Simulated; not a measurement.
Au: strain along the normal

Au (fcc, Fm-3m, 17.970 Å³/atom and stress up to 0.01 GPa in the relaxed cell) under an equal strain ε in the (001) plane with the normal axis free, as in a coherent film. PBE in a plane-wave DFT program (PAW, default set), 420 eV, 27×27×27 Γ-centred mesh, Fermi-Dirac smearing 0.10 eV. Against the start cell, which lies near the measured one, the relaxed cell differs by 5.8 % in volume; the values below rest on it.

Here s stands for strain and y for normal strain.

```csv
strain (%),normal strain (%)
-3.00,?
-1.50,2.63
-1.00,1.77
-0.50,0.90
0.00,0.00
0.50,-0.88
1.00,-1.77
1.50,-2.63
```

Q: Fit y against s with a straight line, and predict the withheld value at s = -3.00.

A: Means: s 0, y 0.003. About the means, the sum of products is -12.320 and the sum of squares of s is 7.0000; the slope is their ratio. Least squares gives y = 0.003 - 1.7600·s. Residuals (row less fit): -0.013, 0.007, 0.017, -0.003, -0.003, -0.013, 0.007; standard error 0.012 (degrees of freedom: 5). The slope, about -1.8, is the elastic response of the normal axis, −2C12/C11 for this plane. At the withheld row, y = 0.003 - 1.7600 × (-3.0) = 5.283%. The calculation gives 5.13%, 0.153% below the prediction (2.0 % of the range of y in the table). The row lies outside the fitted rows, so this is an extrapolation. From the scatter of the fitted rows alone, a prediction at this place has a standard error of 0.019%, so the miss is 8.1 times that.

A polynomial of degree 2 through the 12 other runs of the series gives 5.20 there, so a quadratic term accounts for only part of the miss. The normal axis responds less than linearly at both ends of the series, in compression and in tension, which points to a smooth term of third order rather than to noise. In a metal these values are sensitive to mesh and smearing; energies are taken to zero smearing, stresses follow the free energy. Spin-orbit coupling is left out, which can shift these values for the heavy elements here. Rows are the converged runs of the series near zero and its far end; series whose fitted rows scatter by over a few per cent of the range, as at a crossing or softening among them, aren't shown in this form, nor equations of state whose B0' disagrees with the runs' pressures. Most that stay on the fit to the last digits aren't either.
